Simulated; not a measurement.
A self-consistent single point of BaTiO3 (P4mm, 5 atoms in the cell) with the unnamed code.

Method: PBE+U, PAW files (plane waves; the unnamed code).

```
BaTiO3
1.0
    3.95606     0.00000     0.00000
    0.00000     3.95606     0.00000
    0.00000     0.00000     4.06738
Ba Ti O
1 1 3
Cartesian
  1.97803   1.97803   2.36941
  0.00000   0.00000   0.40690
  0.00000   1.97803   0.26121
  1.97803   0.00000   0.26121
  0.00000   0.00000   2.23287
```

Reference input (self-consistent single point, DFT, PBE, plane waves, PAW files): kpoints.mp_grid.grid = 6 6 6; hamiltonian.xc = pbe; hamiltonian.pseudopotentials = {kind: paw} (the program's default PAW files); scf.occupations.method = fixed. This run's input differs from it in these lines:

Unnamed-code input:
```diff
@@ -17,2 +17,6 @@
   pseudopotentials: { paw: { folder: ./paw }, kind: paw }
+  hubbard:
+    sites:
+      - { species: Ti, l: d, u_eff: 1.0 }
+    projectors: ortho-atomic
 scf:
```

The program printed (abridged):

```
SCF iter   1: F=—  HF=-10159.172784 eV  |F-HF|=—  |Δ(HF+E_count)|=         —  Δρ=5.08e-2  dr2=2.06e0  ethr=3.10e-3  ⟨swp⟩=4.7  Hψ=3846  notcnv=0  defer=81
all-band conjugate gradients solve this SCF's bands
preconditioner: auto → Resta (q_TF=auto, 2.525 Å⁻¹)
SCF iter   2: F=—  HF=-10158.888272 eV  |F-HF|=—  |Δ(HF+E_count)|=   2.85e-1  Δρ=2.60e-2  dr2=4.59e-1  ethr=3.10e-3  ⟨swp⟩=3.5  Hψ=2270  notcnv=0  defer=51
   [... lines left out ...]
SCF iter   6: F=—  HF=-10158.847393 eV  |F-HF|=—  |Δ(HF+E_count)|=   8.40e-4  Δρ=2.79e-4  dr2=4.47e-5  ethr=2.68e-6  ⟨swp⟩=2.0  Hψ=1661  notcnv=0  defer=116
SCF iter   7: F=—  HF=-10158.847437 eV  |F-HF|=—  |Δ(HF+E_count)|=   4.43e-5  Δρ=7.26e-5  dr2=2.90e-6  ethr=1.12e-7  ⟨swp⟩=2.4  Hψ=1760  notcnv=0  defer=43
SCF iter   8: F=—  HF=-10158.847438 eV  |F-HF|=—  |Δ(HF+E_count)|=   8.04e-7  Δρ=5.16e-5  dr2=1.41e-6  ethr=7.24e-9  ⟨swp⟩=2.0  Hψ=1548  notcnv=0  defer=43
SCF iter   9: F=-10158.847438 eV  HF=-10158.847438 eV  |F-HF|=3.91e-9  |Δ(HF+E_count)|=   1.59e-7  Δρ=8.58e-6  dr2=5.50e-8  ethr=2.50e-10  ⟨swp⟩=8.7  Hψ=5621  notcnv=0
SCF 1 converged in 9 iterations: F = -10158.847438 eV  dr2 = 5.50e-8
Free energy (F): -10158.847438 eV
Internal energy: -10158.847438 eV  (E = F + TS)
E sigma→0 (E₀):  -10158.847438 eV
Fermi energy:    10.549943 eV
--- Forces (eV/Å), atoms counted from 1 ---
  atom   1  Ba     0.00000000     0.00000000     0.02229986
  atom   2  Ti     0.00000000     0.00000000    -0.17629044
  atom   3  O     -0.00000000     0.00000000    -0.06642803
  atom   4  O      0.00000000     0.00000000    -0.06642803
  atom   5  O      0.00000000     0.00000000     0.28676285
--- Stress (GPa, compression-positive) ---
        6.268042       0.000000      -0.000000
        0.000000       6.268042       0.000000
       -0.000000       0.000000       6.348592
  P = ⅓ Tr σ = 6.2949 GPa (62.949 kbar)
  The stress holds the Pulay correction. Without it, at fixed plane waves, as pw.x and ABINIT print it: P = 5.9044 GPa
Occupation matrices written to occupation_matrices
```

The run converged in 9 iterations. Against the reference run the pressure goes from 5.98 to 6.29 GPa, the largest force goes from 0.223 to 0.287 eV/Å and the gap on the mesh goes from 1.900 to 2.007 eV.

The starting cell comes from a database of computed structures (which also holds hypothetical and non-ambient phases and stackings), without a prior relaxation at this level. Its lattice was rescaled by a random factor within 2.5 % of one. Spin polarisation is off. The U value is a test value; the Ti 3d shell it acts on is formally empty (Ti⁴⁺). With a pressure of about 6 GPa the cell is away from its equilibrium volume at this level. The unnamed code's pressure includes its estimate of the finite-basis (Pulay) stress.
